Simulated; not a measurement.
Start of a relaxation of (CdO)11/(ZrC)9 rock salt (001) superlattice on ZrC:

```xyz
40
Lattice="3.3299 0.0000 0.0000 0.0000 3.3299 0.0000 0.0000 0.0000 47.7299" Properties=species:S:1:pos:R:3 pbc="T T T"
Cd     0.0000     0.0000     0.0000
O      1.6650     1.6650     0.0000
Cd     1.6650     1.6650     2.4133
O      0.0000     0.0000     2.4133
Cd     0.0000     0.0000     4.8265
O      1.6650     1.6650     4.8265
Cd     1.6650     1.6650     7.2398
O      0.0000     0.0000     7.2398
Cd     0.0000     0.0000     9.6530
O      1.6650     1.6650     9.6530
Cd     1.6650     1.6650    12.0663
O      0.0000     0.0000    12.0663
Cd     0.0000     0.0000    14.4795
O      1.6650     1.6650    14.4795
Cd     1.6650     1.6650    16.8928
O      0.0000     0.0000    16.8928
Cd     0.0000     0.0000    19.3061
O      1.6650     1.6650    19.3061
Cd     1.6650     1.6650    21.7193
O      0.0000     0.0000    21.7193
Cd     0.0000     0.0000    24.1326
O      1.6650     1.6650    24.1326
Zr     1.6650     1.6650    26.5161
C      0.0000     0.0000    26.5161
Zr     0.0000     0.0000    28.8699
C      1.6650     1.6650    28.8699
Zr     1.6650     1.6650    31.2237
C      0.0000     0.0000    31.2237
Zr     0.0000     0.0000    33.5775
C      1.6650     1.6650    33.5775
Zr     1.6650     1.6650    35.9313
C      0.0000     0.0000    35.9313
Zr     0.0000     0.0000    38.2850
C      1.6650     1.6650    38.2850
Zr     1.6650     1.6650    40.6388
C      0.0000     0.0000    40.6388
Zr     0.0000     0.0000    42.9926
C      1.6650     1.6650    42.9926
Zr     1.6650     1.6650    45.3464
C      0.0000     0.0000    45.3464
```

Method: PBE (plane waves to 420 eV, PAW). Spin–orbit coupling is left out. Its k-point mesh 11×11×1, Fermi–Dirac width 0.05 eV.

Held fixed: cell quantities a, b, angles; free forces relaxed under 0.02 eV/Å.

Q: What does it relax into, and how much energy is released?

A: The energy falls by 0.110 eV, and the end has space group P4/mmm, which the start had and the run cannot lower.

```xyz
40
Lattice="3.3299 0.0000 0.0000 0.0000 3.3299 0.0000 0.0000 0.0000 47.8146" Properties=species:S:1:pos:R:3 pbc="T T T"
Cd     0.0000     0.0000    -0.0163
O      1.6650     1.6650    -0.1024
Cd     1.6650     1.6650     2.4134
O      0.0000     0.0000     2.3258
Cd     0.0000     0.0000     4.8361
O      1.6650     1.6650     4.7797
Cd     1.6650     1.6650     7.2551
O      0.0000     0.0000     7.2182
Cd     0.0000     0.0000     9.6720
O      1.6650     1.6650     9.6543
Cd     1.6650     1.6650    12.0877
O      0.0000     0.0000    12.0877
Cd     0.0000     0.0000    14.5034
O      1.6650     1.6650    14.5211
Cd     1.6650     1.6650    16.9203
O      0.0000     0.0000    16.9572
Cd     0.0000     0.0000    19.3393
O      1.6650     1.6650    19.3957
Cd     1.6650     1.6650    21.7620
O      0.0000     0.0000    21.8496
Cd     0.0000     0.0000    24.1917
O      1.6650     1.6650    24.2778
Zr     1.6650     1.6650    26.5421
C      0.0000     0.0000    26.6195
Zr     0.0000     0.0000    28.9295
C      1.6650     1.6650    28.9193
Zr     1.6650     1.6650    31.2840
C      0.0000     0.0000    31.2837
Zr     0.0000     0.0000    33.6407
C      1.6650     1.6650    33.6381
Zr     1.6650     1.6650    35.9950
C      0.0000     0.0000    35.9950
Zr     0.0000     0.0000    38.3493
C      1.6650     1.6650    38.3519
Zr     1.6650     1.6650    40.7060
C      0.0000     0.0000    40.7063
Zr     0.0000     0.0000    43.0605
C      1.6650     1.6650    43.0707
Zr     1.6650     1.6650    45.4479
C      0.0000     0.0000    45.3705
```
